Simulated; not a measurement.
The reference is HfSi (space group Pnma, No. 62; a = 6.900 Å, b = 3.792 Å, c = 5.249 Å). Axes: x, y, z lie along a, b, c of the conventional cell.

Level of theory: PBE, PAW, cutoff 420 eV, spin-orbit coupling left out, earlier PAW set.

Strains are applied to the cell and any free atomic positions relax; under biaxial strain the out-of-plane vector relaxes too.

One change was made to it. Results:

The pressure (mean of the normal stresses, compression positive) goes from zero to 14.6 GPa; the band gap stays zero.

Q: Which change produced these results?
A. isotropic strain −2.70 %
B. tensor shear ε_xy = −2.27 %
C. isotropic strain +0.20 %
D. biaxial strain −2.01 %, plane normal [001], relaxed out of plane
E. biaxial strain −2.92 %, plane normal [001], relaxed out of plane

A: A, isotropic strain −2.70 %. For comparison, the pressure in the other runs: isotropic strain +0.20 % gives -0.9 GPa; tensor shear ε_xy = −2.27 % gives 0.5 GPa; biaxial strain −2.92 %, plane normal [001], relaxed out of plane gives 7.0 GPa; biaxial strain −2.01 %, plane normal [001], relaxed out of plane gives 4.6 GPa.

Without a gap, meshes like the base's 7×12×9 leave anisotropic stresses uncertain by several tenths of a GPa, and small strain energies with them. With Hf present, leaving out spin-orbit coupling can change the band edges. Stability against distortions was not tested. The final runs are not spin-polarised.
